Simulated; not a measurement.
Consider a periodic stack without vacuum, silicon (1 1 1) on zinc-blende CdTe (1 1 1) (film strained to the substrate, started from cuts of the bulks and a machine-learned relaxation; slabs Cd12Te12 and Si32, which can lie off the formulas): substrate slab Cd12Te12, film Si32, surface cells [[-2, 1], [-1, -1]] and [[0, -2], [2, -2]], film strained by +4.8 and +4.8 %, outermost planes Cd/Te and Si/Si as cut, which need not be the usual terminations and can put a slab off its formula. Its start:

```yaml
crystal:
  lattice:
    - [8.10781, 0.00000, -0.00005]
    - [4.05390, 7.02157, 0.00027]
    - [-2.70276, -2.72949, 27.20943]
  atoms:
    - { symbol: Cd, position: [0.64694, 0.26908, 0.03743] }
    - { symbol: Cd, position: [0.35211, 0.91656, 0.04109] }
    - { symbol: Cd, position: [0.00191, 0.59887, 0.03862] }
    - { symbol: Cd, position: [0.69223, 0.98268, 0.18505] }
    - { symbol: Cd, position: [0.35823, 0.65199, 0.18673] }
    - { symbol: Cd, position: [0.02641, 0.31542, 0.18265] }
    - { symbol: Cd, position: [0.71405, 0.69812, 0.32464] }
    - { symbol: Cd, position: [0.38223, 0.37304, 0.32473] }
    - { symbol: Cd, position: [0.03882, 0.04202, 0.32485] }
    - { symbol: Cd, position: [0.72759, 0.43026, 0.47184] }
    - { symbol: Cd, position: [0.39156, 0.09271, 0.46077] }
    - { symbol: Cd, position: [0.06256, 0.76186, 0.46446] }
    - { symbol: Te, position: [0.68098, 0.94561, 0.07931] }
    - { symbol: Te, position: [0.33377, 0.61613, 0.08116] }
    - { symbol: Te, position: [0.00791, 0.27725, 0.07716] }
    - { symbol: Te, position: [0.69960, 0.66102, 0.21924] }
    - { symbol: Te, position: [0.36347, 0.32941, 0.21938] }
    - { symbol: Te, position: [0.02806, 0.00014, 0.21955] }
    - { symbol: Te, position: [0.71681, 0.38673, 0.36420] }
    - { symbol: Te, position: [0.38280, 0.04951, 0.35571] }
    - { symbol: Te, position: [0.04980, 0.71768, 0.35870] }
    - { symbol: Te, position: [0.72791, 0.09439, 0.49838] }
    - { symbol: Te, position: [0.38884, 0.78885, 0.49928] }
    - { symbol: Te, position: [0.08229, 0.43993, 0.49939] }
    - { symbol: Si, position: [0.88774, 0.67496, 0.61816] }
    - { symbol: Si, position: [0.39290, 0.66430, 0.61783] }
    - { symbol: Si, position: [0.90063, 0.16968, 0.61827] }
    - { symbol: Si, position: [0.39440, 0.16731, 0.61651] }
    - { symbol: Si, position: [0.22975, 0.98578, 0.59141] }
    - { symbol: Si, position: [0.72394, 0.00083, 0.59280] }
    - { symbol: Si, position: [0.21525, 0.49072, 0.59315] }
    - { symbol: Si, position: [0.72425, 0.49475, 0.59826] }
    - { symbol: Si, position: [0.57381, 0.38072, 0.72969] }
    - { symbol: Si, position: [0.07458, 0.38096, 0.72978] }
    - { symbol: Si, position: [0.57344, 0.88136, 0.72960] }
    - { symbol: Si, position: [0.07452, 0.88088, 0.72973] }
    - { symbol: Si, position: [0.90343, 0.70510, 0.70388] }
    - { symbol: Si, position: [0.40358, 0.70359, 0.70369] }
    - { symbol: Si, position: [0.90503, 0.20396, 0.70399] }
    - { symbol: Si, position: [0.40327, 0.20367, 0.70256] }
    - { symbol: Si, position: [0.25678, 0.09134, 0.84173] }
    - { symbol: Si, position: [0.75681, 0.09010, 0.84166] }
    - { symbol: Si, position: [0.25644, 0.59071, 0.84173] }
    - { symbol: Si, position: [0.75624, 0.59171, 0.84199] }
    - { symbol: Si, position: [0.58600, 0.41391, 0.81556] }
    - { symbol: Si, position: [0.08624, 0.41467, 0.81565] }
    - { symbol: Si, position: [0.58620, 0.91422, 0.81550] }
    - { symbol: Si, position: [0.08622, 0.91392, 0.81559] }
    - { symbol: Si, position: [0.94345, 0.79075, 0.95345] }
    - { symbol: Si, position: [0.42946, 0.80577, 0.95026] }
    - { symbol: Si, position: [0.93798, 0.30092, 0.94739] }
    - { symbol: Si, position: [0.44827, 0.29583, 0.95178] }
    - { symbol: Si, position: [0.27000, 0.12719, 0.92759] }
    - { symbol: Si, position: [0.77659, 0.11707, 0.92746] }
    - { symbol: Si, position: [0.27182, 0.62027, 0.92777] }
    - { symbol: Si, position: [0.76365, 0.62591, 0.92794] }
```

The start was prepared with a machine-learned potential, and the result is one local minimum, with the in-plane cell held and forces under 0.04 eV/Å; the film can end far from its bulk form.

Computed with PBE (plane waves to 420 eV, PAW). Spin–orbit coupling is left out; the runs are not spin-polarised. Its k-point mesh 3×3×1, Fermi–Dirac width 0.05 eV.

Task: Predict the relaxed interface.

Result: 
| Item | Value |
|---|---|
| interface area | 56.9 Å² |
| period | 27.97 Å |
| heights between the nearest atoms of the two slabs at the two interfaces | 2.46 and 2.48 Å |
| Cd–Si contacts across the interfaces within 1.22 times the sum of covalent radii | 4, mean 2.61 Å |
| Si–Te contacts across the interfaces within 1.22 times the sum of covalent radii | 4, mean 2.61 Å |
| two interfaces | unlike, so that offsets are their mean |
